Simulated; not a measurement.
Hypothetical Fmmm Ga: Tl on a Ga site

Consider a 12-atom supercell of Ga (space group Fmmm, No. 69; a = 2.7426 Å, b = 5.0603 Å, c = 10.2591 Å; a hypothetical phase, not in the database extracts checked) at its relaxed geometry.

Modification: one Ga atom is replaced by Tl, atoms relaxed at fixed cell, starting from a slightly rattled geometry.

Method: r2SCAN+rVV10 (PAW, no SOC). Γ-centred 6×6×6 mesh, Fermi–Dirac width 0.05 eV.

The pressure goes from zero to 5.1 GPa. The shortest distance from the substituted site to a Ga neighbour grows from 2.65 Å in the perfect cell to 2.93 Å around Tl, and the host atoms rearrange strongly. The perfect cell was not rattled and relaxed in the same way, so part of this rearrangement may come from an instability of the hypothetical host itself rather than from Tl.

Final structure:

```
CELL_PARAMETERS angstrom
     -2.74264     2.53017     5.12954
      2.74264    -2.53017     5.12954
      2.74264     5.06035     0.00000
ATOMIC_POSITIONS crystal
  Tl 0.90840 0.90957 0.49948
  Ga 0.77478 0.77447 0.99988
  Ga 0.18820 0.62555 0.79073
  Ga 0.22120 0.48236 0.20035
  Ga 0.47964 0.22037 0.79686
  Ga 0.62459 0.18883 0.20735
  Ga 0.21394 0.21863 0.49878
  Ga 0.10424 0.10315 0.00049
  Ga 0.49263 0.79164 0.69194
  Ga 0.38379 0.80541 0.24674
  Ga 0.80282 0.38366 0.75556
  Ga 0.79315 0.49143 0.30711
```

Cost of the whole job for the changed cell (relaxation, final SCF and bands): roughly 2.3 core-hours.

In so small a cell the defect repeats every few ångströms: this is an ordered compound, not a dilute defect. The base started in Cmce and relaxed to Fmmm at this level. The defect cell is not spin-polarised.
